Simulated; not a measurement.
P_N in bulk hexagonal BN (AA') (start: the N site; 128-site cell, 2×2×2 Γ-centred sampling). Computed with PBE-D3(BJ), PAW (plane waves to 420 eV). Total energies of the localised charge states, counted from that of charge 0, and their image corrections (point charge with alignment); the host's valence-band maximum lies at 4.807 eV on the cells' energy zero and its gap is 4.23 eV.

| charge | moment (μB) | E − E(first) (eV) | correction (eV) |
|---|---|---|---|
| 0 | not spin-polarised | 0.000 | 0.000 |
| −1 | 1.0 | 8.548 | 0.130 |

Task: Derive the transition levels above the valence-band maximum and say which of them are thermodynamic.

Result: A level is the Fermi energy at which two charges have equal formation energy: ε(q/q′) = [E(q′) + corr(q′) − E(q) − corr(q)] / (q − q′) − E_VBM.
ε(0/−1) = [(8.548 + 0.130) − (0.000 + 0.000)] / 1 − 4.807 = 3.87 eV
Thermodynamic levels at least 0.1 eV inside the gap: (0/−1) at 3.87 eV. They hold to tenths of an eV in this cell. Charges from +1 to −1 were run; one beyond them could lie lower near a band edge. Charge +1 has its level within 0.1 eV of a band edge or past it. Flagged in the runs: a doubtful potential alignment.
